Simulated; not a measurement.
A self-consistent single point of a (001) slab of Rb2ZnF4 (cut from a parent of space group no. 139; 14 atoms in the cell) with the unnamed code.

Method: PBEsol, default PAW files made with PBE (plane waves; the unnamed code).

The change in words: vacuum of 4 angstrom (first run: 14 Å). Reference geometry:
```yaml
crystal:
  lattice:
    - [4.13518, 0.00000, 0.00000]
    - [0.00000, 4.13518, 0.00000]
    - [0.00000, 0.00000, 24.91681]
  atoms:
    - { symbol: Rb, position: [0.00000, 0.00000, 0.28134] }
    - { symbol: Rb, position: [0.50000, 0.50000, 0.71866] }
    - { symbol: Zn, position: [0.00000, 0.00000, 0.63769] }
    - { symbol: F, position: [0.00000, 0.00000, 0.71906] }
    - { symbol: F, position: [0.50000, 0.50000, 0.28093] }
    - { symbol: F, position: [0.00000, 0.50000, 0.63769] }
    - { symbol: F, position: [0.50000, 0.00000, 0.63769] }
    - { symbol: Rb, position: [0.50000, 0.50000, 0.55673] }
    - { symbol: Rb, position: [0.00000, 0.00000, 0.44327] }
    - { symbol: Zn, position: [0.50000, 0.50000, 0.36231] }
    - { symbol: F, position: [0.50000, 0.50000, 0.44368] }
    - { symbol: F, position: [0.00000, 0.00000, 0.55632] }
    - { symbol: F, position: [0.50000, 0.00000, 0.36231] }
    - { symbol: F, position: [0.00000, 0.50000, 0.36231] }
```

Reference input (self-consistent single point, DFT, PBEsol, plane waves, default PAW files made with PBE): basis.ecutwfc = 30.9 Ry; kpoints.mp_grid.grid = 5 5 1; hamiltonian.xc = pbesol; hamiltonian.pseudopotentials = {kind: paw} (the program's default PAW files); scf.occupations.method = fermi_dirac; scf.occupations.width = 0.0037 Ry. This run's input differs from it in these lines:

Unnamed-code input:
```diff
@@ -5,18 +5,18 @@
     - [0.00000000, 4.13517800, 0.00000000]
-    - [0.00000000, 0.00000000, 24.91680800]
+    - [0.00000000, 0.00000000, 14.91680100]
   atoms:
-    - { symbol: Rb, position: [0.00000000, 0.00000000, 0.28133700] }
-    - { symbol: Rb, position: [0.50000000, 0.50000000, 0.71866300] }
-    - { symbol: Zn, position: [0.00000000, 0.00000000, 0.63769400] }
-    - { symbol: F, position: [0.00000000, 0.00000000, 0.71906500] }
-    - { symbol: F, position: [0.50000000, 0.50000000, 0.28093500] }
-    - { symbol: F, position: [0.00000000, 0.50000000, 0.63769400] }
-    - { symbol: F, position: [0.50000000, 0.00000000, 0.63769400] }
-    - { symbol: Rb, position: [0.50000000, 0.50000000, 0.55672500] }
-    - { symbol: Rb, position: [0.00000000, 0.00000000, 0.44327500] }
-    - { symbol: Zn, position: [0.50000000, 0.50000000, 0.36230600] }
-    - { symbol: F, position: [0.50000000, 0.50000000, 0.44367700] }
-    - { symbol: F, position: [0.00000000, 0.00000000, 0.55632300] }
-    - { symbol: F, position: [0.50000000, 0.00000000, 0.36230600] }
-    - { symbol: F, position: [0.00000000, 0.50000000, 0.36230600] }
+    - { symbol: Rb, position: [0.00000000, 0.00000000, 0.13474800] }
+    - { symbol: Rb, position: [0.50000000, 0.50000000, 0.86525200] }
+    - { symbol: Zn, position: [0.00000000, 0.00000000, 0.73000200] }
+    - { symbol: F, position: [0.00000000, 0.00000000, 0.86592300] }
+    - { symbol: F, position: [0.50000000, 0.50000000, 0.13407700] }
+    - { symbol: F, position: [0.00000000, 0.50000000, 0.73000200] }
+    - { symbol: F, position: [0.50000000, 0.00000000, 0.73000200] }
+    - { symbol: Rb, position: [0.50000000, 0.50000000, 0.59475300] }
+    - { symbol: Rb, position: [0.00000000, 0.00000000, 0.40524700] }
+    - { symbol: Zn, position: [0.50000000, 0.50000000, 0.26999800] }
+    - { symbol: F, position: [0.50000000, 0.50000000, 0.40591900] }
+    - { symbol: F, position: [0.00000000, 0.00000000, 0.59408100] }
+    - { symbol: F, position: [0.50000000, 0.00000000, 0.26999800] }
+    - { symbol: F, position: [0.00000000, 0.50000000, 0.26999800] }
 basis:
```

Log, with long lists cut:

```
SCF iter   1: F=—  HF=-25847.164521 eV  |F-HF|=—  |Δ(HF+E_count)|=         —  Δρ=1.19e-2  dr2=2.29e-1  ethr=1.77e-3  ⟨swp⟩=8.3  Hψ=2060  notcnv=0  defer=8
all-band conjugate gradients solve this SCF's bands
preconditioner: auto → Resta (q_TF=auto, 2.393 Å⁻¹)
SCF iter   2: F=—  HF=-25847.100327 eV  |F-HF|=—  |Δ(HF+E_count)|=   6.42e-2  Δρ=2.48e-3  dr2=7.54e-3  ethr=1.98e-4  ⟨swp⟩=2.0  Hψ=850  notcnv=0  defer=50
   [... lines left out ...]
SCF iter   6: F=—  HF=-25847.100191 eV  |F-HF|=—  |Δ(HF+E_count)|=   2.24e-4  Δρ=6.68e-5  dr2=7.98e-6  ethr=2.98e-8  ⟨swp⟩=2.0  Hψ=744  notcnv=0  defer=50
SCF iter   7: F=—  HF=-25847.100191 eV  |F-HF|=—  |Δ(HF+E_count)|=   3.77e-7  Δρ=2.44e-5  dr2=1.19e-6  ethr=6.88e-9  ⟨swp⟩=2.0  Hψ=682  notcnv=0  defer=50
SCF iter   8: F=—  HF=-25847.100192 eV  |F-HF|=—  |Δ(HF+E_count)|=   8.54e-7  Δρ=6.26e-6  dr2=1.12e-7  ethr=1.02e-9  ⟨swp⟩=2.0  Hψ=679  notcnv=0  defer=50
SCF iter   9: F=-25847.100192 eV  HF=-25847.100192 eV  |F-HF|=1.22e-8  |Δ(HF+E_count)|=   2.16e-7  Δρ=1.74e-6  dr2=8.81e-9  ethr=8.62e-11  ⟨swp⟩=11.5  Hψ=2108  notcnv=0
SCF 1 converged in 9 iterations: F = -25847.100192 eV  dr2 = 8.81e-9
Free energy (F): -25847.100192 eV
Internal energy: -25847.100192 eV  (E = F + TS)
E sigma→0 (E₀):  -25847.100192 eV
Fermi energy:    4.893402 eV
--- Forces (eV/Å), atoms counted from 1 ---
  atom   1  Rb    -0.00000000     0.00000000     0.04935682
  atom   2  Rb     0.00000000     0.00000000    -0.04935682
  atom   3  Zn    -0.00000000     0.00000000     0.08806344
  atom   4  F     -0.00000000     0.00000000    -0.09988473
  atom   5  F      0.00000000     0.00000000     0.09988473
  atom   6  F     -0.00000000     0.00000000     0.00292448
  atom   7  F     -0.00000000     0.00000000     0.00292448
  atom   8  Rb    -0.00000000     0.00000000     0.09523641
  atom   9  Rb     0.00000000     0.00000000    -0.09523641
   [... lines left out ...]
  atom  14  F      0.00000000     0.00000000    -0.00292448
--- Stress (GPa, compression-positive) ---
       -0.814944       0.000000       0.000000
        0.000000      -0.814944      -0.000000
        0.000000      -0.000000      -1.399576
  P = ⅓ Tr σ = -1.0098 GPa (-10.098 kbar)
  The stress holds the Pulay correction. Without it, at fixed plane waves, as pw.x and ABINIT print it: P = -1.4481 GPa
```

The run converged in 9 iterations. Against the reference run the free energy drops by 5.6 meV/atom, the largest force goes from 0.166 to 0.100 eV/Å and the gap on the mesh goes from 4.373 to 4.282 eV.

The starting cell comes from a database of computed structures (which also holds hypothetical and non-ambient phases and stackings), without a prior relaxation at this level. The slab is cut from that crystal, and its faces are unrelaxed. Its lattice was rescaled by up to half a per cent. Spin polarisation is off, though cut faces can carry moments; a gap of a slab can lie between surface states.
